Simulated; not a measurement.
LiH (rock salt), cell Li32H32, at 450 K and a fixed volume of 8.49 Å³/atom (total pressure 2.8 GPa in the classical run, on this k-sampling). Method: PBE (plane waves, PAW). k-points: Γ only. The nuclei were sampled twice by Langevin dynamics: as classical particles (1.8 ps), and as quantum particles by path-integral MD with a ring of 6 beads (1.4 ps). The classical run's thermal shifts were scaled from its mean of 447 K to the target. k_BT = 38.8 meV.

**Question.** Are classical nuclei good enough here for the energy, the pressure and the atoms' spread?

**Answer.** The quantum kinetic energy is 1.32 times 3k_BT/2; the total energy differs by +35 ± 1 meV/atom and the pressure by +0.54 ± 0.05 GPa. U_iso of H goes from 0.022 Å² to 0.028 Å²; U_iso of Li (0.021 Å² classical, 0.022 Å² quantum) doesn't change beyond the sampling noise. Classical nuclei err noticeably.
